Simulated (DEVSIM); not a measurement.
Device: TiN/SiO2/p-Si capacitor, at 300 K.

```csv
layer (left to right),material,thickness (nm),Na (cm⁻³)
1,SiO2,3.30,-
2,Si,14000,1.7e15
```

Metal gate on the left, work function 4.7 eV. Fixed charge at the semiconductor interface -7.2e10 cm⁻² (in units of +e); no interface traps.

Constants are typed, rounded textbook-type inputs, not results; the design itself was drawn at random and stands for no fabricated device. Values at 300 K.

```tsv
parameter	SiO2	Si
gap (eV)	9	1.124
affinity (eV)	0.9	4.05
permittivity	3.9	11.7
Nc (cm⁻³)	-	2.86e19
Nv (cm⁻³)	-	3.1e19
```

Model (solved in DEVSIM): 1D Poisson equation in equilibrium, Boltzmann statistics, complete ionisation; no quantum confinement or tunnelling. Metal contacts follow the ideal Schottky-Mott rule: no Fermi-level pinning, no interface dipoles.

### Question
Tabulate band edges, carrier densities and field at 0.3 V on the gate.

### Answer
Energies count from the Fermi level of the right contact; mesh points crowd at the junctions.

```csv
x (μm),Ec (eV),Ev (eV),n (cm⁻³),p (cm⁻³),field (V/cm)
0.000,3.500,-5.500,< 1e2,< 1e2,80000
0.001121,3.509,-5.491,< 1e2,< 1e2,80000
0.002423,3.519,-5.481,< 1e2,< 1e2,80000
0.003468,0.377,-0.747,1.3e13,8700000,16000
0.006346,0.381,-0.743,1.1e13,1.0e7,16000
0.01229,0.390,-0.734,7.9e12,1.5e7,15000
0.02584,0.411,-0.713,3.5e12,3.3e7,15000
0.07716,0.485,-0.639,2.0e11,5.7e8,14000
0.1832,0.616,-0.508,1.3e9,9.1e10,11000
0.4248,0.805,-0.319,870000,1.3e14,4700
1.022,0.870,-0.254,69000,1.7e15,25
3.232,0.870,-0.254,68000,1.7e15,≈ 0
7.462,0.870,-0.254,68000,1.7e15,≈ 0
11.29,0.870,-0.254,68000,1.7e15,≈ 0
13.15,0.870,-0.254,68000,1.7e15,≈ 0
13.64,0.870,-0.254,68000,1.7e15,≈ 0
13.85,0.870,-0.254,68000,1.7e15,≈ 0
13.94,0.870,-0.254,68000,1.7e15,≈ 0
13.98,0.870,-0.254,68000,1.7e15,≈ 0
14.00,0.870,-0.254,68000,1.7e15,≈ 0
14.00,0.870,-0.254,68000,1.7e15,≈ 0
14.00,0.870,-0.254,68000,1.7e15,≈ 0
```
